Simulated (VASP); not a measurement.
CsI: energy against strain

CsI (CsCl type, Pm-3m, 46.064 Å³/atom and stress up to 0.03 GPa in the relaxed cell, cube axes along x, y and z) under an equal strain ε along x and y, with z held. PBEsol in VASP (plane waves, PAW), 480 eV, 8×8×8 Γ-centred mesh, Gaussian smearing 0.05 eV; ions are relaxed, or left where forces stay under 0.02 eV/Å, within the symmetry of each cell.

Here s stands for strain and y for E less E0.

```
strain (%)  E less E0 (meV/atom)
----------  --------------------
-1.50                       1.92
-1.00                       0.80
-0.50                       0.17
0.00                        0.00
0.50                        0.29
1.00                        1.01
1.50                        2.14
3.00                           ?
```

### Question
Fit y against s with a parabola, and predict the withheld value at s = 3.00.

### Answer
Least squares gives y = 0.003 + 0.0857·s + 0.9010·s². Residuals (row less fit): 0.018, -0.018, -0.015, -0.003, 0.019, 0.020, -0.019; standard error 0.023 (degrees of freedom: 4). Twice the quadratic coefficient over the volume, 2 × 0.9010 meV × 10⁴ × 0.1602 / 46.064 Å³, is the elastic constants 2(C11 + C12) = 62.7 ± 0.7 GPa (± standard error of the fit, which holds the terms cut off). At the withheld row, y = 0.003 + 0.0857 × 3.0 + 0.9010 × 3.0² = 8.369 meV/atom. The calculation gives 7.87 meV/atom, 0.499 meV/atom below the prediction (6.3 % of the range of y in the table). The row lies outside the fitted rows, so this is an extrapolation. From the scatter of the fitted rows alone, a prediction at this place has a standard error of 0.086 meV/atom, so the miss is 5.8 times that.

A polynomial of degree 3 through the 12 other runs of the series gives 7.87 there, so most of the miss is curvature that the fit leaves out. Spin-orbit coupling is left out, which can shift these values for the heavy elements here. Rows are the converged runs of the series near zero and its far end, less any whose ions stayed unrelaxed beside relaxed ones; series whose fitted rows scatter by over a few per cent of the range, as at a crossing or softening among them, aren't shown in this form. Most that stay on the fit to the last digits aren't either.
